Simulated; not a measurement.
## Antifluorite Na2Te

Method: B3LYP (VWN-RPA form) (PAW).

Settings: plane-wave cutoff 460 eV, 6×6×6 k mesh, Fermi–Dirac smearing 0.01 eV, scalar-relativistic PAW data made under PBE.

Cell (relaxed at this level):

Space group Fm-3m (No. 225); a = 7.3477 Å, b = 7.3477 Å, c = 7.3477 Å, α = 90.00°, β = 90.00°, γ = 90.00°

| atom | site | symmetry | x | y | z |
|---|---|---|---|---|---|
| Na | 8c | -43m | 0.2500 | 0.2500 | 0.2500 |
| Te | 4a | m-3m | 0.0000 | 0.0000 | 0.0000 |
(The calculation used a cell of 3 atoms; values per cell refer to that cell.)

| Item | Result |
|---|---|
| bulk modulus | 19.1 GPa |
| band gap | 3.23 eV (on the SCF k mesh) |
| pressure derivative B′ of the bulk modulus | 4.3 |

Spin–orbit coupling is not included; with these elements it can move the gap by several tenths of an eV or more.
